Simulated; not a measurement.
Structures of equal composition on the (100) surface of 3C silicon carbide (Si plane on top): 1x1 symmetric dihydride; 1x1 canted dihydride. The slabs share one bottom face, and each structure is named by its start. These are constructed structures in small cells; real faces may alloy, dewet or reconstruct in larger ones, and not all known structures of the face are among them. Slabs of about 9 Å, Fermi-Dirac smearing of 0.025 eV. Bottom of the slabs: dihydride, held. Relaxed from the named starts with such symmetry as they have, on meshes of like density; energies extrapolated to zero smearing; spin only where a row says so; no spin-orbit coupling, no U. Brackets mark spin-polarised runs, whose order is one that fits the cell. Where a second, spin-polarised start was run, the lower counts.

Calculation: PBE (plane waves to 420 eV, PAW).

**Question.** Put the candidates in order of energy per 1x1 cell, lowest first, for PBE.

**Answer.** 1x1 canted dihydride (0.000 eV), 1x1 symmetric dihydride (1.411 eV)
